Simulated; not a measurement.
Structures of equal composition on the (100) surface of rock-salt TiC: W on all Ti sites of the second plane; W on all Ti sites of the top plane. The slabs share one bottom face, and each structure is named by its start. These are constructed structures in small cells; real faces may alloy, dewet or reconstruct in larger ones, and not all known structures of the face are among them. Slabs of about 13 Å with all that they carry, Fermi-Dirac smearing of 0.1 eV. Bottom of the slabs: a bare face, its two planes held. Relaxed from the named starts with such symmetry as they have, on meshes of like density; energies extrapolated to zero smearing; no spin-orbit coupling, no U. Spin-polarised runs, if any, are marked in brackets, and their order is one that fits the cell; the others ran without spin.

Host crystal: rock-salt TiC, a metal or without a clear band gap (PBE).

These are PBE (plane waves to 420 eV, PAW) values and carry that method's errors.

Task: Rank these by energy per 1x1 cell (lowest first), as PBE gives it.

Result: W on all Ti sites of the top plane (0.000 eV), W on all Ti sites of the second plane (0.231 eV)
